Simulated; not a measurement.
**Energy of SiC (space group No. 131) less that of 3C-SiC, by level of theory**

The No. 131 phase is a hypothetical PtS-type structure, not a known polymorph of SiC. No measured value is used here.

```csv
level (code),value (meV/atom)
PBE,1130
PBEsol,1119
PBE-D3(BJ),1147
```

Each level is taken at its own relaxed cell. The program's density-functional and Hartree–Fock values are scalar-relativistic unless marked +SOC, with PAW data made under PBE.

The program is a code for electronic structure.
